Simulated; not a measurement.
The reference is MgO in the rock salt structure (space group Fm-3m, No. 225; a = 4.2141 Å).

Levels (PAW): PBEsol (420 eV, scalar-relativistic without spin-orbit coupling); r2SCAN (500 eV, no SOC).

The geometry is relaxed with PBEsol.

* **PBEsol band gap**: 4.62 eV
* **PBEsol pressure**: 0.00 GPa

Task: What does r2SCAN give at this geometry for the band gap and pressure?

Result: The band gap grows by 0.99 eV (4.62 eV → 5.61 eV); the pressure goes from zero to -1.13 GPa.

Single points use the geometry relaxed with PBEsol. Their cutoffs differ, which shifts pressures a little. Whether these cells are dynamically stable was not tested. The base started in P3_121 and relaxed to Fm-3m at this level.
